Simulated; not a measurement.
Checking a run of the unnamed code on MgSiN2 (Pna2_1, 16 atoms in the cell). The aim is a self-consistent single point with DFT, PBE, plane waves, PAW files.

Input as run:

Unnamed-code input:
```yaml
# MgSiN2
crystal:
  lattice:
    - [5.182406, 0.000000, 0.000000]
    - [0.000000, 6.354462, 0.000000]
    - [0.000000, 0.000000, 4.902374]
  atoms:
    - { symbol: Mg, position: [0.583340, 0.877040, 0.987220] }
    - { symbol: Mg, position: [0.416660, 0.122960, 0.487220] }
    - { symbol: Mg, position: [0.916660, 0.377040, 0.487220] }
    - { symbol: Mg, position: [0.083340, 0.622960, 0.987220] }
    - { symbol: Si, position: [0.070030, 0.125450, 0.000430] }
    - { symbol: Si, position: [0.929970, 0.874550, 0.500430] }
    - { symbol: Si, position: [0.429970, 0.625450, 0.500430] }
    - { symbol: Si, position: [0.570030, 0.374550, 0.000430] }
    - { symbol: N, position: [0.609500, 0.843990, 0.411110] }
    - { symbol: N, position: [0.390500, 0.156010, 0.911110] }
    - { symbol: N, position: [0.890500, 0.343990, 0.911110] }
    - { symbol: N, position: [0.109500, 0.656010, 0.411110] }
    - { symbol: N, position: [0.548350, 0.405070, 0.347260] }
    - { symbol: N, position: [0.451650, 0.594930, 0.847260] }
    - { symbol: N, position: [0.951650, 0.905070, 0.847260] }
    - { symbol: N, position: [0.048350, 0.094930, 0.347260] }
basis:
  ecutwfc: 210.0
kpoints:
  mp_grid: { grid: [5, 4, 6] }
hamiltonian:
  xc: pbe
  pseudopotentials: { paw: { folder: ./paw }, kind: paw }
scf:
  occupations: { method: fixed }
output:
  forces: true
  eigenvalues: true
  stress: true
```

Log, with long lists cut:

```
WARN basis.ecutwfc = 210 eV is below the records' recommended cutoff, and the density's cutoff is lower with it unless basis.ecutrho_ratio is high enough to …
WARN dft: RAYON_NUM_THREADS=1 ignored (pool sized by the plan → 1); use --threads N
Pseudopotentials: kind: paw
Pseudopotential: Mg, paw, valence charge 10
Pseudopotential: Si, paw, valence charge 4
Pseudopotential: N, paw, valence charge 5
Crystal: 16 atoms, lattice volume = 161.442 Å³
Basis set: ecut = 210 eV, 1113 PW (Γ), exchange–correlation on 50×64×48 points (8 copies of the dense FFT grid, shifted against one another)
Bands: 64, of which v1, the nominal top of the filled ones, is band 48 counted from 1 (47 counted from 0)
Symmetry: 4 space group operations
Space group: Pna21 (ITA 33), of the structure as read, at distance tolerance 5.4e-5 Å
k-points: 36 of 120 (time reversal used)
Initial density: superposition of atomic densities (chi_scale 0.1, normalization cell, long waves kept (reshape's long-wave potential 0.02 eV rms))
Initial wavefunctions: pseudopotential atomic-orbital guess
Eigensolver: davidson
Functional: x = pbe(κ = 0.804, μ = 0.2195149727645171), c = pbe(β = 0.06672455060314922)
SCF iter   1: F=—  HF=-13308.889305 eV  |F-HF|=—  |Δ(HF+E_count)|=         —  Δρ=1.10e-1  dr2=1.90e1  ethr=3.10e-3  ⟨swp⟩=4.5  Hψ=7992  notcnv=0  defer=459
all-band conjugate gradients solve this SCF's bands
preconditioner: auto → Resta (q_TF=auto, 2.502 Å⁻¹)
SCF iter   2: F=—  HF=-13304.586134 eV  |F-HF|=—  |Δ(HF+E_count)|=    4.30e0  Δρ=5.38e-2  dr2=3.01e0  ethr=3.10e-3  ⟨swp⟩=2.0  Hψ=3977  notcnv=0  defer=394
   [... lines left out ...]
SCF iter   7: F=—  HF=-13304.025464 eV  |F-HF|=—  |Δ(HF+E_count)|=   7.15e-5  Δρ=8.25e-5  dr2=9.21e-6  ethr=4.27e-8  ⟨swp⟩=2.0  Hψ=3830  notcnv=0  defer=381
SCF iter   8: F=—  HF=-13304.025464 eV  |F-HF|=—  |Δ(HF+E_count)|=   1.93e-7  Δρ=2.40e-5  dr2=7.33e-7  ethr=9.59e-9  ⟨swp⟩=2.0  Hψ=2792  notcnv=0  defer=384
SCF iter   9: F=-13304.025464 eV  HF=-13304.025464 eV  |F-HF|=3.64e-9  |Δ(HF+E_count)|=   1.70e-7  Δρ=4.91e-6  dr2=3.12e-8  ethr=1.04e-10  ⟨swp⟩=14.9  Hψ=12933  notcnv=0
SCF 1 converged in 9 iterations: F = -13304.025464 eV  dr2 = 3.12e-8
Free energy (F): -13304.025464 eV
Internal energy: -13304.025464 eV  (E = F + TS)
E sigma→0 (E₀):  -13304.025464 eV
Fermi energy:    8.670578 eV
--- Forces (eV/Å), atoms counted from 1 ---
  atom   1  Mg     0.00650654     0.03147829    -0.00973975
  atom   2  Mg    -0.00650654    -0.03147829    -0.00973975
  atom   3  Mg    -0.00650654     0.03147829    -0.00973975
  atom   4  Mg     0.00650654    -0.03147829    -0.00973975
  atom   5  Si     0.02738506     0.03320514    -0.08908619
  atom   6  Si    -0.02738506    -0.03320514    -0.08908619
  atom   7  Si    -0.02738506     0.03320514    -0.08908619
  atom   8  Si     0.02738506    -0.03320514    -0.08908619
   [... lines left out ...]
  atom  16  N      0.34187723     0.90574148     0.73648513
--- Stress (GPa, compression-positive) ---
       18.661989       0.000000       0.000000
        0.000000      20.196672       0.000000
        0.000000       0.000000      19.180048
  P = ⅓ Tr σ = 19.3462 GPa (193.462 kbar)
  The stress holds the Pulay correction. Without it, at fixed plane waves, as pw.x and ABINIT print it: P = -75.8484 GPa
```

Question: Is anything amiss in this input, and did it matter?

Answer: The run is not sound. The fault is a basis or grid far too coarse for these potentials. Far below the cutoff that the potentials were made for, the basis cannot represent the orbitals near the nuclei, and energies, forces and above all the stress go wrong. To fix it, restore the cutoff that the potentials need and check convergence. The run converged in 9 iterations without an error; against the sound input the free energy rises by 1.52 eV/atom, the pressure goes from 15.96 to 19.35 GPa, the largest force goes from 0.536 to 1.216 eV/Å and the gap on the mesh goes from 4.562 to 4.182 eV. At a fixed set of plane waves, without the program's Pulay estimate, the pressure is -75.85 GPa against 15.73 GPa.

An input that runs soundly differs in these lines (not the only fix; some lines may just follow from the change or write a value another way):
```diff
-  ecutwfc: 210.0
+  ecutwfc: 420.0
```

With that input, the run converged in 9 iterations: free energy E − TS (on the zero of these files) -13328.3540 eV; top of the valence band (on the code's own zero) 8.55 eV; gap on the k-point mesh 4.56 eV; pressure 15.96 GPa; largest force (vector length) 0.536 eV/Å (DFT, PBE, plane waves, PAW files).

On the sound input: the starting cell comes from a database of computed structures (which also holds hypothetical and non-ambient phases and stackings), without a prior relaxation at this level. Its lattice was rescaled by a random factor within 2.5 % of one. With a pressure of about 16 GPa the cell is away from its equilibrium volume at this level. The unnamed code's pressure includes its estimate of the finite-basis (Pulay) stress.
